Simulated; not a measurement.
Base system: ZrSe$_{2}$ in the CdI2 type structure (space group P-3m1, No. 164; a = 3.7351 Å, c = 6.0315 Å; layered, stacked along the Cartesian z axis). Axes: x lies along a and z along c of the hexagonal cell.

All numbers come from DFT with PBE-D3(BJ), PAW potentials and a 420 eV plane-wave cutoff, no spin-orbit coupling.

For the base:

* **Band gap**: zero
* **Shortest interatomic distance**: 2.684 Å
* **Pressure**: 0.0 GPa

One thing is altered: biaxial strain −3.62 %, plane normal [001], relaxed out of plane (Cartesian); in-plane vectors clamped, the third vector and the atoms free.

Task: How does this affect the band gap, shortest interatomic distance and pressure?

Result: The band gap remains zero; the shortest interatomic distance decreases by 0.023 Å, from 2.684 Å to 2.661 Å; the pressure (mean of the normal stresses, compression positive) goes from zero to 3.3 GPa.

No phonon test of stability was made. All final runs are without spin polarisation. Gaps under 0.05 eV, about the width of the smearing, are given as zero. The zero or small gap of ZrSe2 can change with the level of theory.
